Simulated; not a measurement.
**Generalised stacking-fault line: Ge (diamond structure), {100} plane, cut in the gap of 1.44 Å, slip along <100>**

Level of theory: PBE (plane waves to 420 eV, PAW).

One fault in a tilted periodic cell of 12 layers (17.282 Å high, held); atoms relax along the normal alone, which with the held height raises the peaks somewhat. Slip vector 5.761 Å long. k-points: Γ-centred 7×7×2 mesh; occupations: Fermi-Dirac, 0.050 eV; spin polarisation not allowed. No spin-orbit coupling.

```
fraction of slip | γ (mJ/m²)
    0.000 |  0
    0.056 | ### 215
    0.111 | ######### 692
    0.167 | ############### 1111
    0.222 | ################### 1438
    0.278 | ####################### 1725
    0.333 | ########################## 1966
    0.389 | ############################ 2113
    0.444 | ############################## 2201
    0.500 | ############################## 2233
    0.556 | ############################## 2201
    0.611 | ############################ 2114
    0.667 | ########################## 1966
    0.722 | ####################### 1731
    0.778 | ################### 1444
    0.833 | ############### 1113
    0.889 | ######### 692
    0.944 | ### 213
```

The highest fault energy on the line is 2230 mJ/m² at 0.50 of the slip and the inner minima (faults that can rest on this line) comes out as none on the points computed. The steepest rise (ideal shear stress of rigid slip, from neighbouring points) is 15 GPa. The pressure of the held cell at the peak is 2.17 GPa.
